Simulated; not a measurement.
# Short convergence ladders for MoTe2 (P6_3/mmc, 6 atoms in the cell)

```yaml
crystal:
  lattice:
    - [1.76528, -3.05755, 0.00000]
    - [1.76528, 3.05755, 0.00000]
    - [0.00000, 0.00000, 14.00188]
  atoms:
    - { symbol: Te, position: [0.33333, 0.66667, 0.87900] }
    - { symbol: Te, position: [0.66667, 0.33333, 0.37900] }
    - { symbol: Te, position: [0.66667, 0.33333, 0.12100] }
    - { symbol: Te, position: [0.33333, 0.66667, 0.62100] }
    - { symbol: Mo, position: [0.33333, 0.66667, 0.25000] }
    - { symbol: Mo, position: [0.66667, 0.33333, 0.75000] }
```

Base method: LDA (PW92), PAW files made with PBE (plane waves).

Base settings: basis.ecutwfc = 420 eV; kpoints.mp_grid.grid = 8 8 2; hamiltonian.xc = lda; hamiltonian.pseudopotentials = {kind: paw} (the program's default PAW files); scf.occupations.method = fermi_dirac; scf.occupations.width = 0.01 eV.

The count of work is k-points × plane waves × bands × iterations; it is no time. Core times come from one kind of shared machine, to one figure; runs under 30 s give none.

**Zone-centre phonons against the cutoff**

In this ladder: scf.occupations.method = fixed; scf.occupations.width = default; phonons.method = dfpt; phonons.dielectric = true; phonons.rigid_motions = translations.

The mesh stays at the base's, so the ladder's end is converged at best in this setting alone.

Frequencies are those of the unrelaxed cell, without the LO-TO term of polar crystals.

Only quantities that move along the ladder and can be compared are tabulated.

ε∞ and Born charges come from denser meshes that the program picks itself.

Born charges are given by size, without their sign, here and in the mesh ladder below. The largest is that of Mo, which is negative in this 2H structure, against the usual ionic picture.

| basis.ecutwfc | highest zone-centre frequency (cm⁻¹) | lowest optical frequency (cm⁻¹) | largest Born charge (mean of the diagonal) (e) | mean ε∞ | core time / last (rough) |
|---|---|---|---|---|---|
| 210 eV | 253.4 | 22.0 | 2.526 | 16.910 | 0.7 |
| 250 eV | 271.5 | 24.5 | 2.663 | 17.000 | 0.5 |
| 295 eV | 282.8 | 24.5 | 2.679 | 17.027 | 0.5 |
| 420 eV | 280.9 | 24.3 | 2.675 | 17.027 | 0.8 |
| 505 eV | 280.9 | 24.3 | 2.675 | 17.025 | 1 |

Coarsest basis.ecutwfc that holds the mean ε∞ within 0.1 of the last step, with all finer ones: 250 eV; the step before is off by 0.11.

Coarsest basis.ecutwfc that holds the lowest optical frequency within 2 cm⁻¹ of the last step, with all finer ones: 250 eV; the step before is off by 2.3 cm⁻¹.

Coarsest basis.ecutwfc that holds the largest Born charge (mean of the diagonal) within 0.02 e of the last step, with all finer ones: 250 eV; the step before is off by 0.15 e.

**The size of the supercell around a displaced atom**

On MoTe2 (P6_3/mmc, 6 atoms in the cell), and larger cells.

Steps: 1 x 1 x 1 supercell, one Te atom moved by 0.02 angstrom along z; the same in a 2 x 2 x 1 and a 2 x 2 x 2 supercell, with the mesh thinned in proportion. The last step doubles the cell only along c, so convergence with the in-plane size beyond 2 x 2 is not tested.

Only quantities that move along the ladder and can be compared are tabulated.

| atoms | largest change of a force by the displacement (eV/Å) | count of work / last |
|---|---|---|
| 6 | 0.2261 | 0.071 |
| 24 | 0.2050 | 0.45 |
| 48 | 0.2052 | 1.0 |

Smallest size that holds the largest change of a force by the displacement within 0.005 eV/Å of the last step, with all finer ones: 24, at 0.45 of the last step's count of work; the step before is off by 0.021 eV/Å.

**The dielectric constant against the mesh**

In this ladder: scf.occupations.method = fixed; scf.occupations.width = default; dielectric = true; dielectric.field_mesh = kpoints.

Only quantities that move along the ladder and can be compared are tabulated.

```tsv
kpoints.mp_grid.grid	largest Born charge (mean of the diagonal) (e)	mean ε∞
3 3 1	2.777	14.002
5 5 1	2.562	15.352
7 7 2	2.661	16.541
10 10 3	2.673	16.921
```

Coarsest kpoints.mp_grid.grid that holds the mean ε∞ within 0.5 : not settled: the last two steps still differ by 0.38 , over half the tolerance, so the ladder does not show it.

Coarsest kpoints.mp_grid.grid that holds the largest Born charge (mean of the diagonal) within 0.05 e of the last step, with all finer ones: 7 7 2; the step before is off by 0.11 e.

The dielectric constant is not shown to be converged to 2 % within this ladder.

On the base run: the starting cell has typed, rounded lattice constants, without a prior relaxation at this level. Its lattice was rescaled by up to half a per cent. Spin polarisation is off. In the base run, with a pressure of about -4 GPa the cell is away from its equilibrium volume at this level.

Left out of this page: 1 run of the series stopped by limits of time or memory.

Keys are those of the program.
